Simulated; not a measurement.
ZnCl2 (I-42d, No. 122), treated with PBEsol (PAW).

Numerical settings: plane-wave cutoff 500 eV, 10×10×10 k mesh, gaussian smearing 0.02 eV, scalar-relativistic PAW data made under PBE.

Cell (relaxed at this level):

```cif
data_Cl4Zn2
_chemical_formula_sum 'Zn2 Cl4'
_space_group_name_H-M_alt 'P 1'
_space_group_IT_number 1
_cell_length_a 6.35491
_cell_length_b 6.35491
_cell_length_c 6.35491
_cell_angle_alpha 127.777
_cell_angle_beta 127.777
_cell_angle_gamma 76.987
loop_
_space_group_symop_operation_xyz
  'x, y, z'
loop_
_atom_site_label
_atom_site_type_symbol
_atom_site_fract_x
_atom_site_fract_y
_atom_site_fract_z
_atom_site_occupancy
Zn1 Zn 0.75000 0.25000 0.50000 1
Zn2 Zn 0.00000 0.00000 0.00000 1
Cl1 Cl 0.10345 0.12500 0.47845 1
Cl2 Cl 0.87500 0.35345 0.97845 1
Cl3 Cl 0.64655 0.62500 0.52155 1
Cl4 Cl 0.37500 0.89655 0.02155 1
```

Give the computed band gap.


- band gap = 4.06 eV (on the SCF k mesh)

Computed values are for the static lattice.

Cost on a shared machine: about 4 core-minutes (a rough figure).
